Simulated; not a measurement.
We consider LaNbO₄ (I4₁/a, No. 88, 12 atoms in the cell; start COD 1536266; the formula has other measured phases), described by PBEsol (plane waves, PAW).

Numerical settings: plane-wave cutoff 520 eV, 10×10×10 k mesh, Fermi–Dirac smearing 0.01 eV, no spin polarisation, scalar-relativistic PAW data made under PBE.

Cell (relaxed at this level):

```xyz
12
Lattice="-2.6849 2.6849 5.7499 2.6849 -2.6849 5.7499 2.6849 2.6849 -5.7499" Properties=species:S:1:pos:R:3 pbc="T T T"
La     2.6849     0.0000     2.8750
La     0.0000     0.0000     5.7499
Nb     0.0000     2.6849     2.8750
Nb     0.0000     0.0000     0.0000
O      1.8033    -1.3791     4.7489
O      1.3057     3.5664     1.8740
O      0.8815     4.0640    -1.0010
O      1.3791    -0.8815     7.6239
O      0.8815     1.3791     3.8759
O      1.3791     1.8033     6.7509
O      1.8033     1.3057    -1.8740
O      1.3057     0.8815     1.0010
```

### Question
What does this level give for the band gap, direct gap at Γ and bulk modulus B0?

### Answer

- band gap = 4.14 eV (on the SCF k mesh)
- direct gap at Γ = 4.51 eV
- bulk modulus B0 = 115 GPa

Note: the relaxation could not lower the start's symmetry, so the cell can be a saddle point above a distorted one; the bulk modulus is −V dP/dV from two relaxed cells at ±2 % in volume.

Spin–orbit coupling is not included.

Computed values are for the static lattice.

Cost on a shared machine: very roughly 18 core-minutes.

The program is an electronic-structure code.
